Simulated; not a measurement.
An input (Kohn–Sham DFT with the PBEsol functional, run with PAW and 420 eV plane waves, without spin-orbit coupling):

Input:
```yaml
crystal:
  lattice:
    - [5.6988464542, 0, 0]
    - [-2.8494232271, 4.9353458016, 0]
    - [0, 0, 5.3240975176]
  atoms:
    - { symbol: Y, position: [0.3333333333, 0.6666666667, 0.75] }
    - { symbol: Y, position: [0.6666666667, 0.3333333333, 0.25] }
    - { symbol: P, position: [0.1986843687, 0.3973687374, 0.25] }
    - { symbol: P, position: [0.8013156313, 0.6026312626, 0.75] }
    - { symbol: P, position: [0.8013156313, 0.1986843687, 0.75] }
    - { symbol: P, position: [0.1986843687, 0.8013156313, 0.25] }
    - { symbol: P, position: [0.6026312626, 0.8013156313, 0.25] }
    - { symbol: P, position: [0.3973687374, 0.1986843687, 0.75] }
basis: { ecutwfc: 420, ecutrho_ratio: 4, xc_grid: 2, fft_grid_basis: typed }
kpoints: { mp_grid: { grid: [10, 10, 9] } }
hamiltonian:
  xc: pbesol
  dispersion: none
  pseudopotentials: { kind: paw }
scf: { occupations: { method: fermi_dirac, width: 0.05 }, convergence: { dr2_threshold: 0.0000000008 } }
output: { forces: true, stress: true }
checkpoint: { write: state.ck, write_every: 1000 }
```

Question: Which symmetry and how many k-points will the program report, and about how many plane waves at Γ?

Answer: Space group P63/mmc (ITA 194) with 24 operations, k-points 70 of 900, and 2957 plane waves at Γ.

Whether these cells are dynamically stable was not tested. All final runs are without spin polarisation. The cell was made from YAl3 by this change: Al → P; the result is a hypothetical phase, not in the database extracts checked. YP3 changed shape or symmetry markedly on relaxing and may have left the parent's structure type.
